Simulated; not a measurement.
Levels about the gap of amorphous Si$_{30}$N$_{41}$Y (72 atoms in a cell of 835 Å³, 3.00 g/cm³; zone centre alone, so wide bands show as single levels with stretches between that a denser mesh fills), at the geometry that PBE relaxed, where it gives 0.9 GPa on a denser mesh. The participation number counts the atoms over which a state spreads; weights are charges in smoothed Voronoi cells. The levels come from a single point, so bond lengths are those of that geometry. Method of the levels: PBE, scalar-relativistic without spin-orbit coupling. Sampling: the zone centre alone; Fermi-Dirac width 0.02 eV; no spin polarisation. At PBE the gap at the zone centre is 2.21 eV. The filled levels listed below it spread over fewer atoms than the empty ones above it, with no sharp divide between localised and spread-out levels on the filled side.

Preparation: random packing, a CHGNet melt and quench, and a DFT relaxation. N atoms were pushed apart under 1.9 Å during the dynamics, to hinder bonds among them. The hot cell started wider than the set density and was brought back towards it in steps. It is the lowest in DFT energy of 2 quenches. It is a model cell: composition and starting density were chosen by hand, and all elements were melted together. No dispersion term was used. Its density started from a set value of 3.06 and ended at 3.00 g/cm³. The simulated quench (nominally 450 K/ps over its main leg) is rapid and tends to freeze in more defects than a deposited or slowly cooled glass has. Values belong to this one cell and scatter from quench to quench. The volume was free in the relaxation, at fixed shape. Stress components on the final sampling reach 3.7 GPa. Cycles of charging lowered its energy after that relaxation.

| E - E(highest filled), eV | filling | participation number | largest on | weight N | weight Si | weight Y |
|---|---|---|---|---|---|---|
| -0.67 | filled | 17.3 | N, 3 neighbours | 0.89 | 0.10 | 0.00 |
| -0.61 | filled | 12.3 | N, 3 neighbours | 0.89 | 0.11 | 0.01 |
| -0.52 | filled | 15.8 | N, 3 neighbours | 0.89 | 0.10 | 0.01 |
| -0.42 | filled | 13.8 | N, 3 neighbours | 0.88 | 0.11 | 0.01 |
| -0.17 | filled | 12.4 | N, 3 neighbours | 0.89 | 0.10 | 0.00 |
| -0.06 | filled | 12.9 | N, 3 neighbours | 0.91 | 0.09 | 0.00 |
| 0.00 | filled | 11.5 | N, 3 neighbours | 0.89 | 0.11 | 0.00 |
| 2.21 | empty | 28.1 | Si, 4 neighbours | 0.50 | 0.50 | 0.00 |
| 2.72 | empty | 18.9 | Si, 4 neighbours | 0.46 | 0.54 | 0.00 |
| 3.34 | empty | 46.2 | Si, 4 neighbours | 0.44 | 0.53 | 0.03 |
| 3.38 | empty | 39.5 | Si, 4 neighbours | 0.48 | 0.52 | 0.00 |
| 3.61 | empty | 40.5 | Si, 4 neighbours | 0.45 | 0.52 | 0.03 |
| 3.73 | empty | 31.1 | Si, 4 neighbours | 0.42 | 0.50 | 0.08 |
| 3.80 | empty | 48.4 | Si, 4 neighbours | 0.44 | 0.51 | 0.05 |

Most localised among these is the filled level at +0.00 eV, which still spreads over some 11.5 atoms. Its largest weight is on a N atom, which has 3 neighbours (Si 1.69 Å, Si 1.70 Å, Y 2.19 Å).
